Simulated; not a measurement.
Bond-angle distributions (per cent of the angles at each element, bins of 10°) of a relaxed model of amorphous Zr20O45Nb2 at 5.23 g/cm³. All values below come from PBE, scalar-relativistic without spin-orbit coupling (plane waves to 420 eV, PAW).

It comes from a melt-quench run on a machine-learned potential (CHGNet), relaxed afterwards by DFT. O atoms were pushed apart under 1.9 Å during the dynamics, to hinder bonds among them. The hot cell started wider than the set density and was brought back towards it in steps. It is the lowest in DFT energy of 2 quenches. It is a model cell: composition and starting density were chosen by hand, and all elements were melted together. No dispersion term was used. Its density started from a set value of 5.23 and ended at 5.23 g/cm³. The simulated quench (nominally 300 K/ps over its main leg) is rapid and tends to freeze in more defects than a deposited or slowly cooled glass has. One small periodic cell is one sample of the glass; other quenches scatter about these values. The volume was held where the preparation left it and the shape relaxed, at a PBE pressure of 0.1 GPa.

Bonds are counted up to Zr-Zr 3.41 Å, Zr-O 3.00 Å, Zr-Nb 3.27 Å, O-O 1.58 Å, O-Nb 2.53 Å, Nb-Nb 3.12 Å. Two cations that share two anions don't count as bonded, nor two that share one unless they lie closer than Zr-Zr 3.32 Å, Zr-Nb 3.18 Å, Nb-Nb 3.04 Å.

```tsv
angle (°)	at Zr	at O	at Nb
50-60	1	0	0
60-70	9	0	3
70-80	21	1	32
80-90	19	2	10
90-100	9	21	10
100-110	7	30	3
110-120	5	11	10
120-130	8	15	13
130-140	7	12	3
140-150	7	6	13
150-160	4	2	3
160-170	3	1	0
170-180	1	0	0
```

They go with these counts of neighbours within the cut-offs, cation contacts included: Zr mean 6.6, most often 7; O mean 3.2, most often 3; Nb mean 6.0, over only two atoms.
